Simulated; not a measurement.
The structure below was relaxed with r2SCAN (plane waves to 500 eV, PAW, scalar-relativistic without spin-orbit coupling).

```yaml
crystal:
  lattice:
    - [3.21928, 1.85865, 4.60829]
    - [-3.21928, 1.85865, 4.60829]
    - [0.00000, -3.71730, 4.60829]
  atoms:
    - { symbol: Te, position: [0.39625, 0.39625, 0.39625] }
    - { symbol: Te, position: [0.10375, 0.10375, 0.10375] }
    - { symbol: Te, position: [0.60375, 0.60375, 0.60375] }
    - { symbol: Te, position: [0.89625, 0.89625, 0.89625] }
    - { symbol: O, position: [0.62159, 0.87841, 0.25000] }
    - { symbol: O, position: [0.25000, 0.62159, 0.87841] }
    - { symbol: O, position: [0.87841, 0.25000, 0.62159] }
    - { symbol: O, position: [0.37841, 0.12159, 0.75000] }
    - { symbol: O, position: [0.75000, 0.37841, 0.12159] }
    - { symbol: O, position: [0.12159, 0.75000, 0.37841] }
```

Task: Find the space group and the Wyckoff positions.

Result: Space group R-3c, hexagonal axes (No. 167); a = 6.4386 Å, b = 6.4386 Å, c = 13.8249 Å, α = 90.00°, β = 90.00°, γ = 120.00°

```csv
atom,site,symmetry,x,y,z
Te,12c,3.,0.0000,0.0000,0.1037
O,18e,.2,0.3716,0.3716,0.7500
```

Task: Describe the coordination.

Result: The crystal has 30 atoms in its conventional cell. Cell: a = b = 6.439 Å, c = 13.825 Å, α = β = 90.00°, γ = 120.00°. Te is surrounded by 3 O at 2.054 Å and 1 Te at 2.869 Å. O is surrounded by 2 Te at 2.054 Å (bent). (Neighbours: up to the widest gap in distance over summed covalent radii, below 1.35, at either atom.)

Spin-orbit coupling, missing from the scalar runs, can matter with Te. Stability against distortions was not tested. The cell was made from Ga2O3 by this change: Ga → Te; the result is a hypothetical phase, not in the database extracts checked. Te2O3 changed shape or symmetry markedly on relaxing and may have left the parent's structure type.

The program is a first-principles code.
